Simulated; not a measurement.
## Pressure series in CaWO4

The reference is CaWO₄ (space group I4_1/a, No. 88; a = 5.2234 Å, c = 11.2516 Å).

Cell and atoms are relaxed at each pressure.

Computed with Kohn–Sham DFT with the PBEsol functional, run with PAW and 420 eV plane waves, without spin-orbit coupling.

| pressure (GPa) | volume per atom (Å³/atom) |
|---|---|
| -2 | 13.129 |
| -1 | 12.952 |
| 0 | 12.791 |
| 2.1 | 12.483 |
| 4.5 | 12.177 |
| 9 | 11.693 |
| 15 | ? |
| 22.5 | 10.666 |
| 30 | 10.255 |

### Question
Fit the third-order Birch–Murnaghan form P(V) = (3B₀/2)[(V₀/V)^(7/3) − (V₀/V)^(5/3)]·[1 + (3/4)(B₀′ − 4)((V₀/V)^(2/3) − 1)] (squares taken in P) to the rows shown and predict the withheld row.

### Answer
Least squares on the printed values gives V₀ = 12.791 Å³/atom, B₀ = 81.6 GPa, B₀′ = 4.6; this predicts 11.177 Å³/atom, and the run gives 11.177 Å³/atom, in agreement.

Load acts through the strain it causes; cell and atoms are relaxed under it. No phonon test of stability was made. Competing high-pressure phases were not computed.
